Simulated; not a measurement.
Partial pair distribution functions of a relaxed model of amorphous Si80, broadened by 0.06 Å; density 2.41 g/cm³. Method: PBE, scalar-relativistic without spin-orbit coupling (plane waves to 420 eV, PAW).

The cell was made by melting and quenching with the CHGNet potential and then relaxed with DFT. The hot cell started wider than the set density and was brought back towards it in steps. It is the lowest in DFT energy of 4 quenches. It is a model cell: composition and starting density were chosen by hand, and all elements were melted together. No dispersion term was used. A short ab initio anneal came between quench and relaxation. Its density started from a set value of 2.40 and ended at 2.41 g/cm³. Cooling (nominally 58 K/ps over its main leg) ran many orders faster than in experiment, which tends to leave more defects and strain. One small periodic cell is one sample of the glass; other quenches scatter about these values. Volume and shape were free in the relaxation. On a 2×2×2 Γ-centred mesh force components of up to 0.18 eV/Å stay, since the relaxation ran on one k-point at (1/4, 1/4, 1/4).

| r (Å) | g Si-Si |
|---|---|
| 2.10 | 0.00 |
| 2.20 | 0.19 |
| 2.30 | 2.80 |
| 2.40 | 5.09 |
| 2.50 | 2.32 |
| 2.60 | 0.64 |
| 2.70 | 0.15 |
| 2.80 | 0.05 |
| 2.90 | 0.15 |
| 3.00 | 0.27 |
| 3.10 | 0.41 |
| 3.20 | 0.62 |
| 3.30 | 0.76 |
| 3.40 | 0.91 |
| 3.50 | 1.38 |
| 3.60 | 1.37 |
| 3.70 | 1.57 |
| 3.80 | 1.68 |
| 3.90 | 1.74 |
| 4.00 | 1.55 |
| 4.10 | 1.28 |
| 4.20 | 1.11 |
| 4.30 | 1.01 |
| 4.40 | 0.98 |
| 4.50 | 0.79 |
| 4.60 | 0.72 |
| 4.70 | 0.69 |
| 4.80 | 0.71 |
| 4.90 | 0.63 |
| 5.00 | 0.62 |
| 5.10 | 0.64 |
| 5.20 | 0.76 |
| 5.30 | 0.93 |
| 5.40 | 1.11 |
| 5.50 | 1.11 |
| 5.60 | 1.16 |
| 5.70 | 1.15 |

Within 2.74 Å each Si has 4.22 Si neighbours on average.
